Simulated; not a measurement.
Cell A: Al2O3 (corundum, R-3c), 10 atoms in the cell, k-point mesh 8×8×8 on the run's own vectors.
Space group R-3c, hexagonal axes (No. 167); a = 4.809 Å, b = 4.809 Å, c = 13.125 Å, α = 90.00°, β = 90.00°, γ = 120.00°

| atom | site | symmetry | x | y | z |
|---|---|---|---|---|---|
| Al | 12c | 3. | 0.0000 | 0.0000 | 0.1479 |
| O | 18e | .2 | 0.3062 | 0.3062 | 0.7500 |
(The calculation used a cell of 10 atoms; values per cell refer to that cell.)

Cell B: Ti2O3 (corundum, R-3c), 10 atoms in the cell; spin state with PBE: run without spin, k-point mesh 8×8×8 on the run's own vectors.
```
Ti2O3
1.0
   -2.54979     4.41637     0.00000
   -5.09958     0.00000     0.00000
   -2.54979     1.47212     4.67080
Ti O
4 6
Direct
  0.34528   0.34528   0.96417
  0.65472   0.65472   0.03583
  0.15472   0.15472   0.53583
  0.84528   0.84528   0.46417
  0.56224   0.25000   0.25000
  0.43776   0.75000   0.75000
  0.25000   0.93776   0.25000
  0.75000   0.06224   0.75000
  0.93776   0.56224   0.25000
  0.06224   0.43776   0.75000
```

Cell C: Cr2O3 (corundum, R-3c), 10 atoms in the cell; spin state with PBE: moments up on 2 and down on 2 atoms, net moment 0.0 μB a cell, k-point mesh 8×8×8 on the run's own vectors.
```
Cr2O3
1.0
   -2.46910     4.27660     0.00000
   -4.93819     0.00000     0.00000
   -2.46910     1.42553     4.60164
Cr O
4 6
Direct
  0.34525   0.34525   0.96424
  0.65475   0.65475   0.03576
  0.15475   0.15475   0.53576
  0.84525   0.84525   0.46424
  0.25000   0.56146   0.25000
  0.75000   0.43854   0.75000
  0.56146   0.93854   0.25000
  0.43854   0.06146   0.75000
  0.93854   0.25000   0.25000
  0.06146   0.75000   0.75000
```
Directions of the spins with PBE, in the order of the atoms (0 for none): - + + - 0 0 0 0 0 0.

Cell D: Fe2O3 (corundum, R-3c), 10 atoms in the cell; spin state with PBE: moments up on 2 and down on 2 atoms, net moment 0.0 μB a cell, k-point mesh 8×8×8 on the run's own vectors.
```
CELL_PARAMETERS angstrom
     -2.50358     4.33632     0.00000
     -5.00715     0.00000     0.00000
     -2.50358     1.44544     4.62289
ATOMIC_POSITIONS crystal
  Fe 0.85604 0.85604 0.43188
  Fe 0.14396 0.14396 0.56812
  Fe 0.64396 0.64396 0.06812
  Fe 0.35604 0.35604 0.93188
  O  0.44023 0.05977 0.75000
  O  0.55977 0.94023 0.25000
  O  0.05977 0.75000 0.75000
  O  0.94023 0.25000 0.25000
  O  0.75000 0.44023 0.75000
  O  0.25000 0.55977 0.25000
```
Directions of the spins with PBE, in the order of the atoms (0 for none): + + - - 0 0 0 0 0 0.

All numbers come from an electronic-structure code, plane waves with PAW, the program's default PAW set, cutoff 500 eV. The structures are at rest with PBE; other levels are single points on them. Neutral cells; Fermi-Dirac smearing of at most 0.05 eV in the solids, energies taken to zero width. The lattices are those relaxed with PBE, so at other levels the solids can be strained. Cells are local rest points, mostly with their start's symmetry. No Hubbard U is applied. Spin states are those reached from the starting moments, not proven ground states. A dispersion term ran beside these levels; it doesn't touch the electrons. Gaps are highest filled to lowest empty Kohn-Sham level on the run's k-point mesh, states of defects and surfaces included; edges off the mesh make the true gap smaller, and under 0.08 eV counts as none; a gap is called direct where the least direct separation is within 0.02 eV of it.

Task: Rank these by band gap (eV) (lowest first), as r2SCAN gives it.

Result: B (none), D (1.56), C (2.55), A (6.74 (direct))
